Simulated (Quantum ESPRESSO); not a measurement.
Worked example: relaxation of the atoms of NaBr (P1, 2 atoms in the cell) in Quantum ESPRESSO.

Level of theory: PBE, PseudoDojo standard norm-conserving (PBE) pseudopotentials (plane waves; Quantum ESPRESSO).

Input as run:

```fortran
&control
   calculation = 'relax'
   outdir = './tmp'
   pseudo_dir = './'
/
&system
   ibrav = 0
   nat = 2
   ntyp = 2
   ecutwfc = 90
   occupations = 'fixed'
   nbnd = 14
/
&electrons
   conv_thr = 1.0d-8
   mixing_beta = 0.3
/
&ions
   ion_dynamics = 'bfgs'
/
ATOMIC_SPECIES
Na    22.9898  Na.upf
Br    79.9040  Br.upf
ATOMIC_POSITIONS angstrom
Na   -0.0536531043   -0.0054260253    0.0299654533
Br    3.0009781043    2.9527510253    2.9173595467
K_POINTS automatic
5 5 5  0 0 0
CELL_PARAMETERS angstrom
   0.0000000000     2.9473250000     2.9473250000
   2.9473250000     0.0000000000     2.9473250000
   2.9473250000     2.9473250000     0.0000000000
```

The program printed (abridged):

```
     Self-consistent Calculation

     iteration #  1     ecut=    90.00 Ry     beta= 0.30

     Threshold (ethr) on eigenvalues was too large:
     Diagonalizing with lowered threshold

     total energy              =    -123.12441443 Ry
     estimated scf accuracy    <       0.03100530 Ry

     iteration #  2     ecut=    90.00 Ry     beta= 0.30

     total energy              =    -123.12395768 Ry
     estimated scf accuracy    <       0.00744459 Ry

     iteration #  3     ecut=    90.00 Ry     beta= 0.30

     total energy              =    -123.12522474 Ry
     estimated scf accuracy    <       0.00068180 Ry

   [... 3 blocks of this kind left out ...]

     iteration #  7     ecut=    90.00 Ry     beta= 0.30

     total energy              =    -123.12529427 Ry
     estimated scf accuracy    <       0.00000001 Ry

     iteration #  8     ecut=    90.00 Ry     beta= 0.30
     End of self-consistent calculation

     highest occupied, lowest unoccupied level (ev):     1.7171    5.9942

!    total energy              =    -123.12529427 Ry
     estimated scf accuracy    <          4.9E-10 Ry

     convergence has been achieved in   8 iterations

     Forces acting on atoms (cartesian axes, Ry/au):

     atom    1 type  1   force =     0.00609155    0.00059936   -0.00310432
     atom    2 type  2   force =    -0.00609155   -0.00059936    0.00310432

     Total force =     0.009706     Total SCF correction =     0.000038

     BFGS Geometry Optimization
     Energy error            =      9.4E-05 Ry
     Gradient error          =      6.1E-03 Ry/Bohr

     number of scf cycles    =   1
     number of bfgs steps    =   0

     energy             new  =    -123.1252942680 Ry

   [... lines left out ...]
     highest occupied, lowest unoccupied level (ev):     1.7182    5.9934
!    total energy              =    -123.12611631 Ry
     Total force =     0.000221     Total SCF correction =     0.000021
     bfgs converged in   8 scf cycles and   7 bfgs steps
   [... lines left out ...]
     (criteria: energy <  1.0E-04 Ry, force <  1.0E-03 Ry/Bohr)

     End of BFGS Geometry Optimization

     Final energy             =    -123.1261163114 Ry

     File ./tmp/pwscf.bfgs deleted, as requested
Begin final coordinates

ATOMIC_POSITIONS (angstrom)
Na               0.0010084403        0.0000090252        0.0006690239
Br               2.9463165597        2.9473159748        2.9466559761
End final coordinates

   JOB DONE.
```

The run converged.  The full log also holds: “WARNING: bfgs curvature condition failed, Theta= 0.851”.

Summary of the result:
- Free energy E − TS: -1675.2162 eV
- Top of the valence band (on the code's own zero): 1.72 eV
- Gap on the k-point mesh: 4.28 eV
- Largest force (vector length): 0.004 eV/Å
- Relaxation steps: 7

The starting cell comes from a database of computed structures (which also holds hypothetical and non-ambient phases and stackings), without a prior relaxation at this level. Its lattice was rescaled by a random factor within 2.5 % of one. For this run, on top of that: atoms moved at random.

Cost on one core of a shared machine: roughly 6 min.
